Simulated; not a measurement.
System: interstitial Cu in Al2ZnSe4 (I-4) (charge state +1). Method: PBE, PAW (plane waves to 420 eV).

56-site cell at the relaxed PBE lattice, the Γ point alone, smearing 0.01 eV, spin-restricted, no finite-size correction. No zero-point or tunnelling terms. The charge state is imposed; whether it is stable for some Fermi level was not computed. Sites that were not tried may lie lower.

Barriers: single points on a 2×2×2 k-point mesh shifted by half a step at the bands' geometries (they differ from the bands' own by up to 0.05 eV, and are uncertain by about as much).

The step: a direct jump of one Cu atom; the atom moves 2.90 Å along (0.00, 0.01, -0.26) of the unit cell; the moving atom starts with neighbours 4 Se at 2.43 Å and ends with Al at 2.69, Al at 2.91, Al at 2.93; Se at 2.42, Se at 2.43, Se at 2.54, Se at 2.59; Zn at 2.87, Zn at 2.98 Å.

Estimate the migration barrier of this step that PBE, PAW returns for this input.

1.02 eV forward and 0.18 eV backward. At the saddle the moving atom has neighbours Al at 2.67; Se at 2.37, Se at 2.40, Se at 2.43; Zn at 2.63 Å. The program found a first-order saddle point.
